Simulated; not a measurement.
The starting structures come from a database of crystals and need not be the phases stable at ambient conditions.

## Evanescent states of MgTe (F-43m, zinc blende, not sure to be the ambient phase, 2 atoms a cell, 33.8 Å³ an atom) along the normal of (001)

The numbers are results of PBEsol (plane waves, PAW), not measurements.

The gap is the functional's own, uncorrected, and κ follows it; spin-orbit coupling is left out.

Energies count from the valence-band top; κ is the least over a 8×8 mesh across the current.

| E (eV) | κ (1/Å) | where |
|---|---|---|
| 0.06 | 0.054 | Γ |
| 0.18 | 0.090 | Γ |
| 0.30 | 0.112 | Γ |
| 0.42 | 0.128 | Γ |
| 0.54 | ? | Γ |
| 0.66 | ? | Γ |
| 0.78 | ? | Γ |
| 0.90 | ? | Γ |
| 1.02 | ? | Γ |
| 1.14 | ? | Γ |
| 1.26 | ? | Γ |
| 1.38 | ? | Γ |
| 1.50 | ? | Γ |
| 1.62 | ? | Γ |
| 1.74 | ? | Γ |
| 1.86 | 0.124 | Γ |
| 1.98 | 0.109 | Γ |
| 2.10 | 0.088 | Γ |
| 2.22 | 0.057 | Γ |

### Question
Some entries are withheld; supply them.

### Answer

- 0.54, κ (1/Å): 0.140
- 0.66, κ (1/Å): 0.149
- 0.78, κ (1/Å): 0.155
- 0.90, κ (1/Å): 0.159
- 1.02, κ (1/Å): 0.161
- 1.14, κ (1/Å): 0.161
- 1.26, κ (1/Å): 0.160
- 1.38, κ (1/Å): 0.157
- 1.50, κ (1/Å): 0.152
- 1.62, κ (1/Å): 0.145
- 1.74, κ (1/Å): 0.136
